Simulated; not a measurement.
The parent structure is PbTe in the rock salt structure (space group Fm-3m, No. 225; a = 6.5342 Å).

The other end (x = 1) is PbS in the rock salt structure (space group Fm-3m, No. 225): 26.66 Å³/atom, gap 0.69 eV.

Method: DFT with r2SCAN, PAW potentials and a 500 eV plane-wave cutoff, scalar-relativistic without spin-orbit coupling.

The change: S replaces 50.0 % of the Te, ordered in a cell of 8 atoms (starting symmetry C2/m) and fully relaxed.

Starting cell:

```yaml
crystal:
  lattice:
    - [0.00000, -3.13343, -3.13343]
    - [-3.13343, -3.13343, 6.26685]
    - [-6.26685, 3.13343, -3.13343]
  atoms:
    - { symbol: Te, position: [0.00000, 0.00000, 0.00000] }
    - { symbol: S, position: [0.50000, 0.00000, 0.50000] }
    - { symbol: Te, position: [0.75000, 0.50000, 0.25000] }
    - { symbol: S, position: [0.25000, 0.50000, 0.75000] }
    - { symbol: Pb, position: [0.87500, 0.75000, 0.62500] }
    - { symbol: Pb, position: [0.37500, 0.75000, 0.12500] }
    - { symbol: Pb, position: [0.62500, 0.25000, 0.87500] }
    - { symbol: Pb, position: [0.12500, 0.25000, 0.37500] }
```

Q: What happens to the deviation of the volume from the linear and valence-band top at Γ?

A: The deviation of the volume from the linear (Vegard-type) interpolation comes out as -0.8 %; the valence-band top at Γ (three highest levels, from the VBM) amounts to 0.00, -1.08, -1.21 eV. In this cell one L point of the rock salt zone folds onto Γ, and the valence-band top of PbTe and PbS lies at L, so these levels are not a split triplet of the rock salt Γ point.

Each cell is one ordered arrangement of few atoms, which overstates ordering effects compared with a random alloy. Spin-orbit coupling, missing from the scalar runs, can matter with Pb and Te. Whether these cells are dynamically stable was not tested.
